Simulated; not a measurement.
A set of related cells and their band gap.

Cell A: C (sp3 polytype, P6₃/mmc), 24 atoms in the cell, k-point mesh 15×15×2 on the run's own vectors.
```yaml
crystal:
  lattice:
    - [2.51491, 0.00000, 0.00000]
    - [-1.25746, 2.17798, 0.00000]
    - [0.00000, 0.00000, 24.72447]
  atoms:
    - { symbol: C, position: [0.33333, 0.66667, 0.80259] }
    - { symbol: C, position: [0.33333, 0.66667, 0.86489] }
    - { symbol: C, position: [0.66667, 0.33333, 0.88569] }
    - { symbol: C, position: [0.66667, 0.33333, 0.94803] }
    - { symbol: C, position: [0.00000, 0.00000, 0.96882] }
    - { symbol: C, position: [0.00000, 0.00000, 0.03118] }
    - { symbol: C, position: [0.33333, 0.66667, 0.05197] }
    - { symbol: C, position: [0.33333, 0.66667, 0.11431] }
    - { symbol: C, position: [0.66667, 0.33333, 0.13511] }
    - { symbol: C, position: [0.66667, 0.33333, 0.19741] }
    - { symbol: C, position: [0.00000, 0.00000, 0.21834] }
    - { symbol: C, position: [0.00000, 0.00000, 0.28166] }
    - { symbol: C, position: [0.66667, 0.33333, 0.30259] }
    - { symbol: C, position: [0.66667, 0.33333, 0.36489] }
    - { symbol: C, position: [0.33333, 0.66667, 0.38569] }
    - { symbol: C, position: [0.33333, 0.66667, 0.44803] }
    - { symbol: C, position: [0.00000, 0.00000, 0.46882] }
    - { symbol: C, position: [0.00000, 0.00000, 0.53118] }
    - { symbol: C, position: [0.66667, 0.33333, 0.55197] }
    - { symbol: C, position: [0.66667, 0.33333, 0.61431] }
    - { symbol: C, position: [0.33333, 0.66667, 0.63511] }
    - { symbol: C, position: [0.33333, 0.66667, 0.69741] }
    - { symbol: C, position: [0.00000, 0.00000, 0.71834] }
    - { symbol: C, position: [0.00000, 0.00000, 0.78166] }
```

Cell B: C (P-3m1), 18 atoms in the cell; this is a structure built by hand that this text hasn't matched to a measured one, k-point mesh 15×15×2 on the run's own vectors.
```
CELL_PARAMETERS angstrom
      2.51083     0.00000     0.00000
     -1.25541     2.17444     0.00000
      0.00000     0.00000    18.61711
ATOMIC_POSITIONS crystal
  C  0.00000 0.00000 0.68105
  C  0.00000 0.00000 0.76378
  C  0.33333 0.66667 0.79144
  C  0.33333 0.66667 0.87416
  C  0.66667 0.33333 0.90200
  C  0.66667 0.33333 0.98599
  C  0.33333 0.66667 0.01401
  C  0.33333 0.66667 0.09800
  C  0.66667 0.33333 0.12584
  C  0.66667 0.33333 0.20856
  C  0.00000 0.00000 0.23622
  C  0.00000 0.00000 0.31895
  C  0.33333 0.66667 0.34676
  C  0.33333 0.66667 0.43084
  C  0.00000 0.00000 0.45867
  C  0.00000 0.00000 0.54133
  C  0.66667 0.33333 0.56916
  C  0.66667 0.33333 0.65324
```

Cell C: C (lonsdaleite, P6₃/mmc), 4 atoms in the cell, k-point mesh 18×18×8 on the run's own vectors.
```yaml
crystal:
  lattice:
    - [2.50319, 0.00000, 0.00000]
    - [-1.25160, 2.16783, 0.00000]
    - [0.00000, 0.00000, 4.16889]
  atoms:
    - { symbol: C, position: [0.33333, 0.66667, 0.56273] }
    - { symbol: C, position: [0.33333, 0.66667, 0.93727] }
    - { symbol: C, position: [0.66667, 0.33333, 0.06273] }
    - { symbol: C, position: [0.66667, 0.33333, 0.43727] }
```

Computed with an electronic-structure code (plane waves, PAW), the program's default PAW set, cutoff 420 eV, 500 eV for r2SCAN. The structures are at rest with r2SCAN; other levels are single points on them. HSE06 runs on coarser k-point meshes, its gaps mended by the r2SCAN difference between the two meshes. Neutral cells; Fermi-Dirac smearing of at most 0.05 eV in the solids, energies taken to zero width. The lattices are those relaxed with r2SCAN, so at other levels the solids can be strained, which adds to the spread. Larger cells are relaxed on a coarser mesh till forces fall under 0.03 eV/Å, which some starts already meet. Cells are local rest points, mostly with their start's symmetry. A dispersion term ran beside these levels; it doesn't touch the electrons. Gaps are highest filled to lowest empty Kohn-Sham level on the run's k-point mesh, states of defects and surfaces included; edges off the mesh make the true gap smaller, and under 0.08 eV counts as none.

### Question
Predict the band gap (eV) of each cell with HSE06.

### Answer
```csv
cell,HSE06
A,5.50
B,5.67
C,4.38
```

With HSE06 the value is lowest for C and highest for B.

### Question
And at the other levels?

### Answer
```
system           r2SCAN
------  ---------------
A                  4.55
B                  4.71
C       3.60 (indirect)
```

With r2SCAN the value is lowest for C and highest for B.

The program is a first-principles code.
